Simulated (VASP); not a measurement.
# InP: energy against strain

InP (zinc blende, F-43m, 24.741 Å³/atom and stress up to 0.01 GPa in the relaxed cell, cube axes along x, y and z) under a strain ε along a cube axis (axis z), the other axes held. LDA in VASP (plane waves, PAW), 480 eV, 10×10×10 Γ-centred mesh, Gaussian smearing 0.05 eV; ions are relaxed, or left where forces stay under 0.02 eV/Å, within the symmetry of each cell.

Here s stands for strain and y for E less E0.

```csv
strain (%),E less E0 (meV/atom)
-1.50,1.88
-1.00,0.86
-0.50,0.23
0.00,0.00
0.50,0.16
1.00,0.70
1.50,1.62
3.00,?
```

The 7 complete rows are fitted with a parabola, y against s. Least squares gives y = 0.001 - 0.0836·s + 0.7776·s². Residuals (row less fit): 0.004, -0.002, -0.007, -0.001, 0.006, 0.005, -0.005; standard error 0.006 (degrees of freedom: 4). Twice the quadratic coefficient over the volume, 2 × 0.7776 meV × 10⁴ × 0.1602 / 24.741 Å³, is the elastic constant C11 = 100.7 ± 0.4 GPa (± standard error of the fit, which holds the terms cut off).

Q: Predict the withheld y at s = 3.00 from the fit, and compare with the calculation.

A: y = 0.001 - 0.0836 × 3.0 + 0.7776 × 3.0² = 6.749 meV/atom. The calculation gives 6.62 meV/atom, 0.129 meV/atom below the prediction (1.9 % of the range of y in the table). The row lies outside the fitted rows, so this is an extrapolation. From the scatter of the fitted rows alone, a prediction at this place has a standard error of 0.025 meV/atom, so the miss is 5.2 times that.

A polynomial of degree 3 through the 12 other runs of the series gives 6.62 there, so most of the miss is curvature that the fit leaves out. Rows are the converged runs of the series near zero and its far end; series whose fitted rows scatter by over a few per cent of the range, as at a crossing or softening among them, aren't shown in this form, nor equations of state whose B0' disagrees with the runs' pressures. Most that stay on the fit to the last digits aren't either.
